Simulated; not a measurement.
A constructed model of the (111) surface of fcc Pd, a pseudomorphic layer of W in the host's stacking (bottom of the slab: a bare face, its two planes held)

All values below come from PBE (plane waves to 420 eV, PAW).

Model: 7-atom slab, 14.1 Å thick at the start, 15x15x1 mesh, Fermi-Dirac 0.1 eV, dipole correction, 2 atoms held, the rest relaxed; symmetry of the start imposed; no spin, no spin-orbit, no U. It is one candidate, not shown to be the stable structure of the face.

* **work function of the top face**: 5.49 eV
* **energy released by relaxation**: 0.60 eV
* **cost**: about 110 core-seconds (a rough figure)
